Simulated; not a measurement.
Start of a relaxation of Ni, three planes-slab on fcc Ir, six planes-slab (a run towards one local minimum of the spacing) (layers strained to one cell; started ferromagnetic):

```yaml
crystal:
  lattice:
    - [2.69386, 0.00000, 0.00000]
    - [-1.34693, 2.33295, 0.00000]
    - [0.00000, 0.00000, 35.35400]
  atoms:
    - { symbol: Ir, position: [0.33333, 0.66667, 0.25457] }
    - { symbol: Ir, position: [0.66667, 0.33333, 0.31739] }
    - { symbol: Ir, position: [0.00000, 0.00000, 0.38021] }
    - { symbol: Ir, position: [0.33333, 0.66667, 0.44302] }
    - { symbol: Ir, position: [0.66667, 0.33333, 0.50584] }
    - { symbol: Ir, position: [0.00000, 0.00000, 0.56866] }
    - { symbol: Ni, position: [0.66667, 0.33333, 0.63230], spin: 0.7 }
    - { symbol: Ni, position: [0.33333, 0.66667, 0.68887], spin: 0.7 }
    - { symbol: Ni, position: [0.00000, 0.00000, 0.74544], spin: 0.7 }
```

Calculation: PBE+D3(BJ) (plane waves to 420 eV, PAW). Spin–orbit coupling is left out; the geometry lies near a switch of the D3 term's coordination numbers. Its k-point mesh 18×18×1, Fermi–Dirac width 0.05 eV. A dipole correction is on.

Held fixed: the whole cell; x and y of atoms 8, 9 are held; free forces relaxed under 0.012 eV/Å.

Q: What does it relax into, and how much energy is released?

A: The energy falls by 0.175 eV, and the end has space group P3m1, which the start had and the run cannot lower; the largest move of an atom within the cell is 0.314 Å (Ni9).

```yaml
crystal:
  lattice:
    - [2.69386, 0.00000, 0.00000]
    - [-1.34693, 2.33295, 0.00000]
    - [0.00000, 0.00000, 35.35400]
  atoms:
    - { symbol: Ir, position: [0.33333, 0.66667, 0.25780] }
    - { symbol: Ir, position: [0.66667, 0.33333, 0.31989] }
    - { symbol: Ir, position: [0.00000, 0.00000, 0.38257] }
    - { symbol: Ir, position: [0.33333, 0.66667, 0.44577] }
    - { symbol: Ir, position: [0.66667, 0.33333, 0.50873] }
    - { symbol: Ir, position: [0.00000, 0.00000, 0.57150] }
    - { symbol: Ni, position: [0.66667, 0.33333, 0.62976], spin: 0.7 }
    - { symbol: Ni, position: [0.33333, 0.66667, 0.68371], spin: 0.7 }
    - { symbol: Ni, position: [0.00000, 0.00000, 0.73657], spin: 0.7 }
```
